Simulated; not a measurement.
A structure of CoPdO2 (delafossite start, 32-atom cell) (held in this type by symmetry, stable or not) off equilibrium:

```
CELL_PARAMETERS angstrom
     -4.29507     0.82659     5.95777
     -1.43169     4.13293    -5.95777
     -5.72676    -4.95952     0.00000
ATOMIC_POSITIONS crystal
  Co 0.18750 0.68750 0.43750
  Co 0.56250 0.06250 0.31250
  Co 0.93750 0.43750 0.18750
  Co 0.31250 0.81250 0.06250
  Co 0.68750 0.18750 0.93750
  Co 0.06250 0.56250 0.81250
  Co 0.43750 0.93750 0.68750
  Co 0.81250 0.31250 0.56250
  Pd 0.37500 0.37500 0.87500
  Pd 0.75000 0.75000 0.75000
  Pd 0.12500 0.12500 0.62500
  Pd 0.50000 0.50000 0.50000
  Pd 0.87500 0.87500 0.37500
  Pd 0.25000 0.25000 0.25000
  Pd 0.62500 0.62500 0.12500
  Pd 0.00000 0.00000 0.00000
  O  0.81723 0.15465 0.09841
  O  0.19223 0.52965 0.97341
  O  0.56723 0.90465 0.84841
  O  0.94223 0.27965 0.72341
  O  0.31723 0.65465 0.59841
  O  0.69223 0.02965 0.47341
  O  0.06723 0.40465 0.34841
  O  0.44223 0.77965 0.22341
  O  0.55777 0.22035 0.77659
  O  0.93277 0.59535 0.65159
  O  0.30777 0.97035 0.52659
  O  0.68277 0.34535 0.40159
  O  0.05777 0.72035 0.27659
  O  0.43277 0.09535 0.15159
  O  0.80777 0.47035 0.02659
  O  0.18277 0.84535 0.90159
```

Level of theory: PBE (plane waves to 420 eV, PAW). Spin–orbit coupling is left out; the runs are not spin-polarised. Its k-point mesh 5×5×5, Fermi–Dirac width 0.05 eV.

What forces act on the atoms (eV/Å, in the order given), and what is the pressure?


```json
[
 {"atom": "Co1", "Fx": "0.000", "Fy": "0.000", "Fz": "0.000"},
 {"atom": "Co2", "Fx": "0.000", "Fy": "0.000", "Fz": "0.000"},
 {"atom": "Co3", "Fx": "0.000", "Fy": "0.000", "Fz": "0.000"},
 {"atom": "Co4", "Fx": "0.000", "Fy": "0.000", "Fz": "0.000"},
 {"atom": "Co5", "Fx": "0.000", "Fy": "0.000", "Fz": "0.000"},
 {"atom": "Co6", "Fx": "0.000", "Fy": "0.000", "Fz": "0.000"},
 {"atom": "Co7", "Fx": "0.000", "Fy": "0.000", "Fz": "0.000"},
 {"atom": "Co8", "Fx": "0.000", "Fy": "0.000", "Fz": "0.000"},
 {"atom": "Pd9", "Fx": "0.000", "Fy": "0.000", "Fz": "0.000"},
 {"atom": "Pd10", "Fx": "0.000", "Fy": "0.000", "Fz": "0.000"},
 {"atom": "Pd11", "Fx": "0.000", "Fy": "0.000", "Fz": "0.000"},
 {"atom": "Pd12", "Fx": "0.000", "Fy": "0.000", "Fz": "0.000"},
 {"atom": "Pd13", "Fx": "0.000", "Fy": "0.000", "Fz": "0.000"},
 {"atom": "Pd14", "Fx": "0.000", "Fy": "0.000", "Fz": "0.000"},
 {"atom": "Pd15", "Fx": "0.000", "Fy": "0.000", "Fz": "0.000"},
 {"atom": "Pd16", "Fx": "0.000", "Fy": "0.000", "Fz": "0.000"},
 {"atom": "O17", "Fx": "0.000", "Fy": "0.000", "Fz": "-0.163"},
 {"atom": "O18", "Fx": "0.000", "Fy": "0.000", "Fz": "-0.163"},
 {"atom": "O19", "Fx": "0.000", "Fy": "0.000", "Fz": "-0.163"},
 {"atom": "O20", "Fx": "0.000", "Fy": "0.000", "Fz": "-0.163"},
 {"atom": "O21", "Fx": "0.000", "Fy": "0.000", "Fz": "-0.163"},
 {"atom": "O22", "Fx": "0.000", "Fy": "0.000", "Fz": "-0.163"},
 {"atom": "O23", "Fx": "0.000", "Fy": "0.000", "Fz": "-0.163"},
 {"atom": "O24", "Fx": "0.000", "Fy": "0.000", "Fz": "-0.163"},
 {"atom": "O25", "Fx": "0.000", "Fy": "0.000", "Fz": "0.163"},
 {"atom": "O26", "Fx": "0.000", "Fy": "0.000", "Fz": "0.163"},
 {"atom": "O27", "Fx": "0.000", "Fy": "0.000", "Fz": "0.163"},
 {"atom": "O28", "Fx": "0.000", "Fy": "0.000", "Fz": "0.163"},
 {"atom": "O29", "Fx": "0.000", "Fy": "0.000", "Fz": "0.163"},
 {"atom": "O30", "Fx": "0.000", "Fy": "0.000", "Fz": "0.163"},
 {"atom": "O31", "Fx": "0.000", "Fy": "0.000", "Fz": "0.163"},
 {"atom": "O32", "Fx": "0.000", "Fy": "0.000", "Fz": "0.163"}
]
```

Pressure: -0.78 GPa.
